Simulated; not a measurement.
Base system: PbI₂ in the CdI2 type structure (space group P-3m1, No. 164; a = 4.5599 Å, c = 7.0539 Å).

Levels (PAW): r2SCAN+rVV10 (500 eV, without spin-orbit coupling); HSE06 (420 eV, no spin-orbit coupling).

Its gap is 2.58 eV with r2SCAN+rVV10 and 2.93 eV with HSE06.

Perturbation: a hydrostatic pressure of 4.5 GPa.

With r2SCAN+rVV10 the gap becomes 2.28 eV.

Task: If the HSE06 correction stayed the same, what would the HSE06 gap be, and what does the HSE06 run give?

Result: A rigid correction of +0.35 eV gives 2.63 eV. The HSE06 run gives 2.55 eV, so the correction itself changes by -0.08 eV.

Single points use the geometry relaxed with r2SCAN+rVV10. The hybrid gap comes from the SCF mesh plus the semilocal run's edge points and a few special points and is an upper bound. With I and Pb present, leaving out spin-orbit coupling can change the band edges. Load acts through the strain it causes; cell and atoms are relaxed under it. Stability against distortions was not tested.
